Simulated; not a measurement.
```
CELL_PARAMETERS angstrom
      4.06242     0.00065    -0.05614
      0.00064     4.06166     0.09824
      0.95829    -0.65932    28.68575
ATOMIC_POSITIONS crystal
  As 0.81514 0.45880 0.15307
  As 0.33379 0.96035 0.05251
  As 0.78817 0.45245 0.35280
  As 0.30159 0.95661 0.25280
  As 0.76400 0.22149 0.54450
  As 0.27484 0.96348 0.45305
  Ga 0.80844 0.95825 0.20231
  Ga 0.32143 0.45983 0.10150
  Ga 0.78137 0.95150 0.40242
  Ga 0.29492 0.45610 0.30235
  Ga 0.26931 0.47218 0.50372
  Sr 0.73547 0.98092 0.68315
  Ti 0.25381 0.48497 0.61484
  O  0.75634 0.41214 0.60799
  O  0.25569 0.91881 0.61324
  O  0.25042 0.43282 0.67705
  Sr 0.72432 0.99282 0.82057
  Ti 0.21124 0.48778 0.75089
  O  0.74374 0.45230 0.74465
  O  0.23672 0.94345 0.74528
  O  0.22031 0.44926 0.81373
  Sr 0.79023 0.98223 0.95454
  Ti 0.24486 0.49125 0.88854
  O  0.70475 0.46642 0.88276
  O  0.20842 0.96037 0.88252
  O  0.17696 0.46716 0.95040
```

The first 11 atoms are the substrate (GaAs-zb), the rest the film (SrTiO3-c).

All values below come from PBE (plane waves to 420 eV, PAW). Spin–orbit coupling is left out; PBE gaps are too small against experiment. Its k-point mesh 6×6×1, Fermi–Dirac width 0.05 eV.

Question: Describe the bonding at the interfaces.

Answer: A periodic stack without vacuum, cubic SrTiO3 (0 0 1) on zinc-blende GaAs (0 0 1) (film strained to the substrate, faces as cut): substrate slab As6Ga5, film Sr3Ti3O9, surface cells [[1, 0], [1, 1]] and [[0, 1], [-1, 0]], film strained by +3.2 and +3.2 %, faces As/As and OTi/OSr as cut (like faces can put a slab off its formula).
```
Property                                                                                                           Value
--------------------------------------------------------------------------------  --------------------------------------
interface area                                                                                                   16.5 Å²
period                                                                                                           28.70 Å
gaps between the outermost planes at the two interfaces                                                  1.82 and 2.81 Å
As–Sr contacts across the interfaces within 1.22 times the sum of covalent radii                          2, mean 3.48 Å
As–Ti contacts across the interfaces within 1.22 times the sum of covalent radii                          2, mean 3.06 Å
As–O contacts across the interfaces within 1.22 times the sum of covalent radii                           1, mean 1.98 Å
Ga–Ti contacts across the interfaces within 1.22 times the sum of covalent radii                          1, mean 3.19 Å
two interfaces                                                                                                    unlike
spin-polarised check at this geometry                                                            falls back to no moment
slope of the mean potential energy in the substrate                                                       -5.2 MV/cm × e
```
